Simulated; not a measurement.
# Point defects in LaAlO3

Start from a 10-atom supercell of LaAlO3 (space group R-3c, No. 167) at its relaxed geometry.

```yaml
crystal:
  lattice:
    - [2.70622, 1.56244, 4.39751]
    - [-2.70622, 1.56244, 4.39751]
    - [0.00000, -3.12488, 4.39751]
  atoms:
    - { symbol: La, position: [0.25000, 0.25000, 0.25000] }
    - { symbol: La, position: [0.75000, 0.75000, 0.75000] }
    - { symbol: Al, position: [0.00000, 0.00000, 0.00000] }
    - { symbol: Al, position: [0.50000, 0.50000, 0.50000] }
    - { symbol: O, position: [0.78870, 0.71130, 0.25000] }
    - { symbol: O, position: [0.25000, 0.78870, 0.71130] }
    - { symbol: O, position: [0.71130, 0.25000, 0.78870] }
    - { symbol: O, position: [0.21130, 0.28870, 0.75000] }
    - { symbol: O, position: [0.75000, 0.21130, 0.28870] }
    - { symbol: O, position: [0.28870, 0.75000, 0.21130] }
```

One neutral defect a cell, atoms relaxed at fixed cell.

The values are results of plane-wave PAW DFT at the PBE level (unnamed code 420 eV), without spin-orbit coupling, earlier PAW set, not measurements.

```csv
case,pressure,largest displacement of a host atom from its site in the perfect cell
perfect supercell,0.0 GPa,–
La on a Al site (antisite),___,0.46 Å
O on a La site (antisite),___,0.22 Å
"La vacancy, symmetric start",-6.4 GPa,0.21 Å
H interstitial (started 1.62 Å from the nearest host atom),7.0 GPa,0.27 Å
```

### Question
Complete the table.

### Answer

- La on a Al site (antisite), pressure: 58.9 GPa
- O on a La site (antisite), pressure: -4.7 GPa

Other magnetic orders, which the real material may have, were not ruled out. The cell is small, so the values are those of an ordered compound at a high defect concentration; dilute-limit values will differ. The mesh was chosen for an insulator and is coarse for the gapless case. Defects with a symmetric start kept the site's symmetry and may sit on a saddle; the others started slightly shaken. Starting moments died away, wholly or in part, for La on a Al site (antisite) and H interstitial (started 1.62 Å from the nearest host atom); another magnetic solution may exist.
